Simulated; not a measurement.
## Al, pressure series

Take Al in the fcc (Cu type) structure (space group Fm-3m, No. 225) as the base.

```
Al
1.0
    0.00000     2.00717     2.00717
    2.00717     0.00000     2.00717
    2.00717     2.00717     0.00000
Al
1
Direct
  0.00000   0.00000   0.00000
```

Cell and atoms are relaxed at each pressure.

Levels (PAW): PBEsol (420 eV, no spin-orbit coupling); r2SCAN (500 eV, no SOC); PBEsol+SOC (420 eV, noncollinear with spin-orbit coupling).

Pressures by level, all at the geometries relaxed with PBEsol:

```tsv
case	PBEsol	r2SCAN	PBEsol+SOC
base	0.0 GPa	-1.5 GPa	0.0 GPa
P = −2 GPa	-2.0 GPa	-3.6 GPa	-2.0 GPa
P = 1.8 GPa	1.8 GPa	0.4 GPa	1.8 GPa
P = 4.2 GPa	4.2 GPa	3.0 GPa	4.2 GPa
P = 18 GPa	18.0 GPa	17.4 GPa	18.0 GPa
P = 30 GPa	30.0 GPa	29.9 GPa	30.0 GPa
P = 45 GPa	45.0 GPa	45.4 GPa	45.0 GPa
P = 60 GPa	60.0 GPa	60.8 GPa	60.0 GPa
```

The other levels were not relaxed again; they use the same geometry. Differences between runs with and without spin-orbit coupling are approximate. No symmetry-breaking start was tried, so stability is untested. In experiment, Al stays fcc over all the positive pressures listed here; the cell at −2 GPa is stretched.
